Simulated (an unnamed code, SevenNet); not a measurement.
For quartz-high SiO₂ (high-temperature phase), the machine-learned potential SevenNet-0 (trained on PBE and PBE+U data) gives:

| Quantity | Value |
|---|---|
| equilibrium lattice constant a | 5.106 Å |
| c axis length | 5.588 Å |

What does r²SCAN+rVV10 (PAW; the unnamed code) give for the same quantities?


- lattice constant a: 5.050 Å (decreases by 1.1 %)
- lattice parameter c: 5.535 Å (decreases by 0.9 %)

Changes are worked out from the printed values.

Unless a cell is named, each level is at its own relaxed cell (SevenNet-0 14.02, r²SCAN+rVV10 13.58 Å³/atom).

Caveats: symmetry holds this phase in the static calculation, where it need not be a minimum (both levels). The unnamed code's density-functional and Hartree–Fock values are scalar-relativistic unless marked +SOC, with PAW data made under PBE.
